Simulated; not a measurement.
An input (PBE (PAW; 420 eV plane waves; no spin-orbit coupling)):

Input:
```yaml
crystal:
  lattice:
    - [3.0471196999, -0.0278275772, -0.0129862027]
    - [-1.5476592387, 2.6830549785, -0.0026111122]
    - [-0.0213119456, -0.0172525274, 5.0717356269]
  atoms:
    - { symbol: Si, position: [0.6666666667, 0.3333333333, 0.0005198067] }
    - { symbol: Si, position: [0.3333333333, 0.6666666667, 0.5005198067] }
    - { symbol: C, position: [0.6666666667, 0.3333333333, 0.6246801933] }
    - { symbol: C, position: [0.3333333333, 0.6666666667, 0.1246801933] }
basis: { ecutwfc: 420, ecutrho_ratio: 4, xc_grid: 2, fft_grid_basis: typed }
kpoints: { mp_grid: { grid: [12, 12, 7] } }
hamiltonian:
  xc: pbe
  dispersion: none
  pseudopotentials: { kind: paw }
scf: { occupations: { method: fermi_dirac, width: 0.05 }, convergence: { dr2_threshold: 0.0000000004 } }
relax: { f_tol: 0.005, max_steps: 50 }
output: { forces: true, stress: true }
checkpoint: { write: state.ck, write_every: 1000 }
```

Which set-up lines will the program print for symmetry, k-points, plane waves at Γ and bands?

Space group P1 (ITA 1) with 1 operations, k-points 506 of 1008, 793 plane waves at Γ, 12 bands.

And the final pressure?

4.10 GPa (compression positive).

The cell is strained SiC and was held fixed while the atoms relaxed, so the pressure remains.
